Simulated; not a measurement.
Consider K$_{2}$Se in the anti-fluorite structure (space group Fm-3m, No. 225; a = 7.610 Å). Axes: x, y, z lie along the cube axes.

The values are results of PBEsol (plane waves to 420 eV, PAW, without spin-orbit coupling), not measurements.

Before the change:

```
Property                         Value
-----------------------------  -------
Band gap                       2.11 eV
Smallest direct gap            2.27 eV
Shortest interatomic distance  3.295 Å
```

The change: tensor shear ε_xy = +1.71 % (engineering shear γ = 0.0342); the atoms relax in the strained cell.

How does this affect the band gap?

The band gap shrinks by 0.04 eV to 2.07 eV.

Predict the new energy relative to the base.

The energy increases by 1.1 meV/atom.

Predict the new smallest direct gap.

The smallest direct gap shrinks by 0.03 eV (2.27 eV → 2.24 eV).

What does the calculation give for the shortest interatomic distance after the change?

The shortest interatomic distance falls by 0.024 Å to 3.271 Å.

Estimate the effect on the stress.

The stress (xx, yy, zz, yz, xz, xy; compression positive) is (0.01, 0.01, 0.02, 0.00, 0.00, -0.28) GPa.

No phonon test of stability was made.

The program is a first-principles code.
